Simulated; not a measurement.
A calculation on SrSnO₃ (I4/mcm, No. 140, 10 atoms in the cell; start mp-12867; a measured phase of this formula has another space group) returned lattice constant a 5.600 Å, lattice parameter c 8.164 Å, cohesive energy 6.04 eV/atom.

Question: Which level of theory produced these numbers?
(A) r²SCAN
(B) PBE
(C) LDA
(D) PBE-D3(BJ)

Answer: C, LDA

The others give: r²SCAN 5.674 Å, 8.223 Å, 5.19 eV/atom; PBE-D3(BJ) 5.692 Å, 8.293 Å, 5.25 eV/atom; PBE 5.735 Å, 8.336 Å, 5.02 eV/atom.

Unless a cell is named, each level is at its own relaxed cell (LDA 12.80, PBE 13.71, PBE-D3(BJ) 13.44, r²SCAN 13.24 Å³/atom).

Caveats: the relaxation could not lower the start's symmetry, so the cell can be a saddle point above a distorted one (r²SCAN, PBE-D3(BJ), PBE, LDA). The program's density-functional and Hartree–Fock values are scalar-relativistic unless marked +SOC, with PAW data made under PBE.

A start named mp-… is a Materials Project structure, which need not be a measured phase.
